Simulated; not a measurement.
Start from Sb2Te3 in the Bi2Te3 type structure (space group R-3m, No. 166; a = 4.2761 Å, c = 29.8248 Å (hexagonal axes)).

The other end (x = 1) is Bi2Te3 (space group R-3m, No. 166): 33.66 Å³/atom, gap 0.26 eV.

Calculations: PBE-D3(BJ) (PAW; 420 eV plane waves; without spin-orbit coupling).

Base values:

| Quantity | Value |
|---|---|
| Volume per atom | 31.49 Å³ |

It is then changed as follows: Bi replaces 50.0 % of the Sb, ordered in a cell of 10 atoms (starting symmetry R-3m) and fully relaxed.

Tabulated Pauling electronegativity and covalent radius: Sb 2.05, 1.39 Å; Bi 2.02, 1.48 Å.

Starting cell:

```yaml
crystal:
  lattice:
    - [-4.32466, 0.00000, 0.00000]
    - [-2.16233, -3.74526, 0.00000]
    - [-2.16233, -1.24842, 20.10899]
  atoms:
    - { symbol: Sb, position: [0.80047, 0.80047, 0.59859] }
    - { symbol: Bi, position: [0.30047, 0.30047, 0.09859] }
    - { symbol: Sb, position: [0.69953, 0.69953, 0.90141] }
    - { symbol: Bi, position: [0.19953, 0.19953, 0.40141] }
    - { symbol: Te, position: [0.00000, 0.00000, 0.00000] }
    - { symbol: Te, position: [0.50000, 0.50000, 0.50000] }
    - { symbol: Te, position: [0.89492, 0.89492, 0.31525] }
    - { symbol: Te, position: [0.39492, 0.39492, 0.81525] }
    - { symbol: Te, position: [0.60508, 0.60508, 0.18475] }
    - { symbol: Te, position: [0.10508, 0.10508, 0.68475] }
```

Task: What does the calculation give for the volume per atom after the change?

Result: The volume per atom increases by 1.08 Å³ (31.49 Å³ → 32.57 Å³).

These are small ordered cells, not random alloys; other orderings at the same x differ. Spin-orbit coupling, missing from the scalar runs, can matter with Bi, Sb and Te. Stability against distortions was not tested. The zero or small gap of BiSbTe3, Sb2Te3 and Bi2Te3 can change with the level of theory.
